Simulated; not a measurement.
Computed paths: Rb vacancy in RbAlF4 (P4/mbm), charge state -1

Defect: Rb vacancy in RbAlF4 (P4/mbm), charge state -1. The numbers are results of PBE, PAW (plane waves to 420 eV), not measurements.

Settings: 96 host sites, the relaxed PBE lattice, the Γ point alone, smearing 0.01 eV, spin-restricted, no image-charge correction. Energies are static. The charge state is imposed; whether it is stable for some Fermi level was not computed. Forms of the defect that were not tried may lie lower.

Barriers: single points on a 2×2×2 k-point mesh shifted by half a step at the bands' geometries.

| Route | Start site over the lowest site run (eV) | Hop (Å) | Forward barrier (eV) | Backward barrier (eV) | Neighbours at the start | Neighbours at the saddle | Saddle order | Forward, on the band's own sampling (eV) |
|---|---|---|---|---|---|---|---|---|
| one Rb atom jumps into the vacancy from a nearby Rb site | 0.00 | 3.12 | 0.38 | 0.38 | 4 F at 2.84, 4 F at 3.17 Å | 4 F at 2.62, 2 F at 3.02 Å | not checked, on a symmetry element | 0.37 |

Paths come from CI-NEB runs.  A band can be held on a symmetry element, so unchecked saddle points there may be too high.

The whole set of runs took roughly 0.9 core-hours.
